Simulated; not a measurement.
Start from an 8-atom supercell of Ir in the fcc (Cu type) structure (space group Fm-3m, No. 225; a = 3.871 Å) at its relaxed geometry.

(Cell as relaxed with PBE.)

Levels (PAW, earlier PAW set): PBE (420 eV, no spin-orbit coupling); r2SCAN (500 eV, scalar-relativistic without spin-orbit coupling).

Each level relaxes its own structure.

Modification: a neutral H interstitial (started 1.94 Å from the nearest host atom), atoms relaxed at fixed cell, starting from a slightly rattled geometry.

```tsv
quantity	PBE	r2SCAN
final site of the added atom	6 Ir at 1.96 Å (octahedral)	___
pressure	8.3 GPa	___
largest displacement of a host atom from its site in the perfect cell	0.03 Å	___
```

What does r2SCAN give?


- final site of the added atom, r2SCAN: 6 Ir at 1.95 Å (octahedral)
- pressure, r2SCAN: 8.9 GPa
- largest displacement of a host atom from its site in the perfect cell, r2SCAN: 0.03 Å

They disagree on the final site of the added atom; PBE's pressure lies 0.6 GPa below r2SCAN's; the two agree on the largest displacement of a host atom from its site in the perfect cell. Neither level is exact; r2SCAN is the comparison here, not a measurement.

In so small a cell the defect repeats every few ångströms: this is an ordered compound, not a dilute defect. All final runs are without spin polarisation. An odd electron count without spin: Ir8H.
